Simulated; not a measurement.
Consider ZnS in the wurtzite structure (space group P6_3mc, No. 186; a = 3.845 Å, c = 6.306 Å). Axes: x lies along a and z along c of the hexagonal cell.

The change: uniaxial strain ε_xx = +2.68 %, all other strain components held at zero, atoms relaxed at fixed cell.

Levels (PAW, earlier PAW set): PBE (420 eV, without spin-orbit coupling); r2SCAN (500 eV, spin-orbit coupling left out); HSE06 (420 eV, without spin-orbit coupling); PBE+SOC (420 eV, spin-orbit coupling included).

One geometry, relaxed with PBE, under each level:

Notes on the quantities. electron mass: principal values; hole mass: principal values.

The valence-band top lists the three highest levels at Γ (Kramers pairs under SOC), from the VBM.

```json
[
 {"level": "PBE", "band gap": "1.94 eV", "lowest conduction level above the VBM at special points": "Γ 1.94 eV; Z 3.30 eV; Y 3.41 eV; T 3.45 eV", "valence-band top at Γ": "0.00, -0.06, -0.10 eV", "electron mass": "0.16, 0.17, 0.17 mₑ (at Γ)", "hole mass": "0.17, 1.6, 1.7 mₑ (at Γ)", "pressure": "-1.72 GPa"},
 {"level": "r2SCAN", "band gap": "2.49 eV", "lowest conduction level above the VBM at special points": "Γ 2.49 eV; Z 3.82 eV; Y 3.78 eV; T 3.86 eV", "valence-band top at Γ": "–", "electron mass": "0.18, 0.19, 0.20 mₑ (at Γ)", "hole mass": "0.19, 1.6, 1.7 mₑ (at Γ)", "pressure": "-3.84 GPa"},
 {"level": "HSE06", "band gap": "3.14 eV", "lowest conduction level above the VBM at special points": "Γ 3.14 eV; Z 4.55 eV; Y 4.53 eV", "valence-band top at Γ": "–", "electron mass": "–", "hole mass": "–", "pressure": "–"},
 {"level": "PBE+SOC", "band gap": "1.93 eV", "lowest conduction level above the VBM at special points": "Γ 1.93 eV; Z 3.29 eV; Y 3.40 eV; T 3.44 eV", "valence-band top at Γ": "0.00, -0.06, -0.12 eV", "electron mass": "0.16, 0.17, 0.17 mₑ (at Γ)", "hole mass": "0.18, 1.0, 1.4 mₑ (at Γ)", "pressure": "-1.73 GPa"}
]
```

Single points use the geometry relaxed with PBE. Their cutoffs differ, which shifts pressures a little. The spin-orbit shifts are approximate. Masses are band curvatures over ±0.01 Å⁻¹ around the edge. Stability against distortions was not tested. k-point labels follow each cell's own Brillouin zone.
